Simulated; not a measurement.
Start from RbCl in the rock salt structure (space group Fm-3m, No. 225; a = 6.698 Å). Axes: x, y, z lie along the cube axes.

(Cell as relaxed with PBE.)

Levels (PAW): PBE (420 eV, no SOC); r2SCAN (500 eV, no spin-orbit coupling).

Each level relaxes its own structure.

```
base                      PBE    r2SCAN
-------------------  --------  --------
volume per atom      37.56 Å³  36.16 Å³
lattice parameter a   6.698 Å   6.614 Å
band gap              4.84 eV   5.55 eV
```

Modification: a free-standing slab of 4 layers (8 atoms, 2 a layer) is cut normal to the z axis, with 15 Å of vacuum and the in-plane cell held at bulk.

| quantity | PBE | r2SCAN |
|---|---|---|
| band gap | 4.70 eV | (withheld) |
| shift of the gap caused by the change | -0.13 eV | (withheld) |
| excess energy per area of both faces (slab less bulk energy over the cell's area: twice a surface energy) | 0.21 J/m² | (withheld) |

Q: Given the PBE results, estimate those of r2SCAN.

A: 
- band gap, r2SCAN: 5.49 eV
- shift of the gap caused by the change, r2SCAN: -0.07 eV
- excess energy per area of both faces (slab less bulk energy over the cell's area: twice a surface energy), r2SCAN: 0.26 J/m²

PBE's band gap lies 0.79 eV below r2SCAN's; PBE's shift of the gap caused by the change lies 0.068 eV below r2SCAN's; PBE's excess energy per area of both faces lies 0.05 J/m² below r2SCAN's. Neither level is exact; r2SCAN is the comparison here, not a measurement.

Slab and bulk use different k-meshes, which limits the precision of the excess energy. No phonon test of stability was made.
